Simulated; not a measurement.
Start from HfN in the rock salt structure (space group Fm-3m, No. 225; a = 4.5479 Å).

Structures relaxed with Kohn–Sham DFT with the PBE functional, run with PAW and 420 eV plane waves, no SOC.

Base:

Simulated powder pattern, Cu Kα1, λ = 1.54056 Å (kinematic, ideal powder, no thermal factors, no anomalous dispersion; the 10 strongest lines at most, above 2 %, up to 2θ = 90°):

| 2θ (°) | I/Imax (%) | hkl |
|---|---|---|
| 34.12 | 100 | (111) |
| 39.60 | 68 | (200) |
| 57.25 | 46 | (220) |
| 68.35 | 44 | (311) |
| 71.85 | 16 | (222) |
| 85.29 | 7.7 | (400) |

One thing is altered: a fraction x = 0.75 of the Hf sites is given to Ta, ordered in a cell of 8 atoms (starting symmetry Cmmm) and fully relaxed.

Starting cell:

```
HfTa3N4
1.0
    0.00000    -2.22524    -2.22524
   -4.45048     2.22524    -2.22524
    4.45048     2.22524    -2.22524
N Ta Hf
4 3 1
Direct
  0.00000   0.00000   0.00000
  0.50000   0.00000   0.50000
  0.50000   0.50000   0.00000
  0.00000   0.50000   0.50000
  0.00000   0.75000   0.25000
  0.50000   0.75000   0.75000
  0.50000   0.25000   0.25000
  0.00000   0.25000   0.75000
```

Q: Predict the new powder pattern.

A: 
Simulated powder pattern, Cu Kα1, λ = 1.54056 Å (kinematic, ideal powder, no thermal factors, no anomalous dispersion; the 10 strongest lines at most, above 2 %, up to 2θ = 90°):

```
2θ (°)  I/Imax (%)    hkl
------  ----------  -----
34.90           74  (021)
34.93           74  (220)
40.54          100  (201)
58.64           11  (002)
58.67           45  (241)
70.10           22  (222)
70.14           43  (061)
73.71           12  (042)
73.77           12  (440)
87.71           11  (402)
```

The indices refer to each structure's own conventional cell; one index is shown for lines that coincide. The space group is now Cmmm (No. 65).

These are small ordered cells, not random alloys; other orderings at the same x differ. Whether these cells are dynamically stable was not tested. All final runs are without spin polarisation. An odd electron count without spin: HfTa3N4 and HfN.
